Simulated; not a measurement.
Take a 12-atom supercell of SnS2 in the rutile structure (space group P4_2/mnm, No. 136; a hypothetical phase, not in the database extracts checked) at its relaxed geometry as the base.

```
SnS2
1.0
    6.07061     0.00000    -3.78746
    0.00000     6.07061    -3.78746
    0.00000     6.07061     3.78746
Sn S
4 8
Cartesian
  0.00000   0.00000   0.00000
  0.00000   6.07061   0.00000
  3.03530   9.10591  -1.89373
  3.03530   3.03530  -1.89373
  1.86197   1.86197   0.00000
  1.86197   7.93258   0.00000
  4.89727   7.24394  -1.89373
  4.89727   7.24394  -5.68120
  1.17333   4.89727   1.89373
  1.17333   4.89727  -1.89373
  4.20864   4.20864   0.00000
  4.20864   4.20864  -3.78746
```

All numbers come from PBEsol (PAW; 420 eV plane waves; no spin-orbit coupling), earlier PAW set.

One neutral defect a cell, atoms relaxed at fixed cell.

One change was made to it. Results:

```json
[
 {"quantity": "largest displacement of a host atom from its site in the perfect cell", "base": "–", "after": "0.49 Å"},
 {"quantity": "pressure", "base": "-0.1 GPa", "after": "-4.1 GPa"}
]
```

Question: Which change produced these results?
A. Se on a S site
B. Cu on a Sn site
C. Sn interstitial (started 2.20 Å from the nearest host atom), symmetric start

Answer: B, Cu on a Sn site. For comparison, the pressure in the other runs: Se on a S site gives -0.75 GPa; Sn vacancy gives -4.9 GPa; Sn interstitial (started 2.20 Å from the nearest host atom), symmetric start gives 7.2 GPa.

In so small a cell the defect repeats every few ångströms: this is an ordered compound, not a dilute defect. A case with no gap was solved on a k-mesh chosen for an insulator, which is coarse for it. Defects with a symmetric start kept the site's symmetry and may sit on a saddle; the others started slightly shaken. The final runs are not spin-polarised.
